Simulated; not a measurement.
**SiO2, response to strain**

Consider SiO$_{2}$ in the rutile structure (space group P4_2/mnm, No. 136; a = 4.155 Å, c = 2.661 Å).

Strains are applied to the cell and any free atomic positions relax.

Level of theory: DFT with LDA, PAW potentials and a 420 eV plane-wave cutoff, without spin-orbit coupling.

Candidates:
(a) isotropic strain −2.40 %
(b) isotropic strain −3.00 %
(c) isotropic strain −0.60 %
(d) isotropic strain −1.20 %

Notes on the quantities. energy relative to the base: free energy F.

Order them by energy relative to the base, lowest first.

(c) isotropic strain −0.60 % (+2.5 meV/atom), (d) isotropic strain −1.20 % (+10 meV/atom), (a) isotropic strain −2.40 % (+43 meV/atom), (b) isotropic strain −3.00 % (+68 meV/atom)

No phonon test of stability was made.
